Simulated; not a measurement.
## A computed series for hypothetical rutile WSe2: element substitutions

Take WSe2 in the rutile structure (space group P4_2/mnm, No. 136; a = 6.1506 Å, c = 3.3110 Å; a hypothetical phase, not in the database extracts checked) as the base.

Each row replaces one element on all its sites; cell and atoms are relaxed.

Levels (PAW): PBEsol (420 eV, no SOC); r2SCAN (500 eV, spin-orbit coupling left out).

Pressures by level, all at the geometries relaxed with PBEsol:

```csv
case,PBEsol,r2SCAN
base,0.0 GPa,2.7 GPa
Se → Br,0.0 GPa,3.2 GPa
Se → I,0.0 GPa,3.2 GPa
```

Single points use the geometry relaxed with PBEsol. Their cutoffs differ, which shifts pressures a little. No phonon test of stability was made. As relaxed here, WBr2 and WI2 are hypothetical phases, not in the database extracts checked. No Hubbard U is applied, and correlation can decide whether such a compound is a metal. All final runs are without spin polarisation. WI2 changed shape or symmetry markedly on relaxing and may have left the parent's structure type. WBr2, WSe2 and WI2 have a high density of states at the Fermi level and may be magnetic at this level.
